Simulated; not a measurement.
A self-consistent single point of LuSi₂Os₂ (I4mm, 5 atoms in the cell) with the unnamed code.

Method of the run: PBEsol, default PAW files made with PBE (plane waves; the unnamed code).

```xyz
5
Lattice="-2.0843 2.0843 4.7288 2.0843 -2.0843 4.7288 2.0843 2.0843 -4.7288" Properties=species:S:1:pos:R:3 pbc="T T T"
Lu     0.0000     0.0000     0.0500
Si     0.0000     0.0000     5.9408
Si     0.0000     0.0000     3.5168
Os     0.0000     2.0843     2.3644
Os     2.0843     0.0000     2.3644
```

Reference input (self-consistent single point, DFT, PBEsol, plane waves, default PAW files made with PBE): basis.ecutwfc = 420 eV; kpoints.mp_grid.grid = 9 9 9; hamiltonian.xc = pbesol; hamiltonian.pseudopotentials = {kind: paw} (the program's default PAW files); scf.occupations.method = gaussian; scf.occupations.width = 0.1 eV. This run's input differs from it in these lines:

Unnamed-code input:
```diff
@@ -14,3 +14,3 @@
 kpoints:
-  mp_grid: { grid: [9, 9, 9] }
+  mp_grid: { grid: [11, 11, 11] }
 hamiltonian:
@@ -19,3 +19,3 @@
 scf:
-  occupations: { method: gaussian, width: 0.1 eV }
+  occupations: { method: tetrahedron }
 output:
```

Log, with long lists cut:

```
SCF iter   1: F=—  HF=-38359.992859 eV  |F-HF|=—  |Δ(HF+E_count)|=         —  Δρ=4.66e-3  dr2=1.87e-2  ethr=1.77e-3  ⟨swp⟩=7.8  Hψ=24138  notcnv=0
all-band conjugate gradients solve this SCF's bands
preconditioner: auto → Kerker (q_TF=auto, 2.624 Å⁻¹)
SCF iter   2: F=—  HF=-38359.985673 eV  |F-HF|=—  |Δ(HF+E_count)|=   7.19e-3  Δρ=2.43e-3  dr2=5.25e-3  ethr=2.88e-5  ⟨swp⟩=3.1  Hψ=11860  notcnv=0  defer=177
SCF iter   3: F=—  HF=-38359.985396 eV  |F-HF|=—  |Δ(HF+E_count)|=   2.77e-4  Δρ=1.04e-3  dr2=1.07e-3  ethr=8.07e-6  ⟨swp⟩=4.6  Hψ=11234  notcnv=0  defer=177
   [... lines left out ...]
SCF iter   7: F=—  HF=-38359.984672 eV  |F-HF|=—  |Δ(HF+E_count)|=   2.59e-6  Δρ=1.51e-5  dr2=1.92e-7  ethr=3.28e-9  ⟨swp⟩=4.0  Hψ=13024  notcnv=0  defer=178
SCF iter   8: F=-38359.984672 eV  HF=-38359.984672 eV  |F-HF|=2.43e-8  |Δ(HF+E_count)|=   2.05e-7  Δρ=4.41e-6  dr2=2.76e-8  ethr=1.54e-10  ⟨swp⟩=9.2  Hψ=28556  notcnv=0
the band table was not solved further: it holds the bands as the self-consistency loop left them (on a frozen-density pass, as that pass's own solve left …
SCF 1 converged in 8 iterations: F = -38359.984672 eV  dr2 = 2.76e-8
Stability not checked (fill_not_monotonic)
Free energy (F): -38359.984672 eV
Internal energy: -38359.984643 eV  (E = F + TS)
E sigma→0 (E₀):  -38359.984672 eV
Entropy (-TS):   -0.000029 eV (-0.006 meV/atom)
Fermi energy:    16.759781 eV
--- Forces (eV/Å), atoms counted from 1 ---
  atom   1  Lu    -0.00000000     0.00000000    -0.22108515
  atom   2  Si     0.00000000     0.00000000    -0.00766828
  atom   3  Si    -0.00000000     0.00000000     0.07164769
  atom   4  Os    -0.00000000     0.00000000     0.07855688
  atom   5  Os     0.00000000     0.00000000     0.07855688
--- Stress (GPa, compression-positive) ---
       -4.626702       0.000000      -0.000000
        0.000000      -4.626702      -0.000000
       -0.000000      -0.000000      -2.286964
  P = ⅓ Tr σ = -3.8468 GPa (-38.468 kbar)
  The stress holds the Pulay correction. Without it, at fixed plane waves, as pw.x and ABINIT print it: P = -3.9014 GPa
```

The run converged in 8 iterations. Against the reference run the free energy rises by 1.4 meV/atom, mostly because the Gaussian smearing's entropy term is gone (extrapolated to zero smearing, the energy is -38359.985 eV in both runs), the pressure hardly changes (-3.86 to -3.85 GPa) and the largest force hardly changes (0.225 to 0.221 eV/Å). The forces on silicon change more: along z from -0.032 to -0.008 eV/Å on atom 2 and from 0.095 to 0.072 eV/Å on atom 3. In a metal, forces and stress computed with tetrahedron occupations need not agree with the slope of the energy, so a smearing scheme is the safer choice for them.

The starting cell comes from a database of computed structures (which also holds hypothetical and non-ambient phases and stackings), without a prior relaxation at this level. Its lattice was rescaled by up to half a per cent. One atom was moved a little off its site on purpose. Spin polarisation is off. With a pressure of about -4 GPa the cell is away from its equilibrium volume at this level. The unnamed code's pressure includes its estimate of the finite-basis (Pulay) stress.

Cost on one core of a shared machine: roughly 50 s.
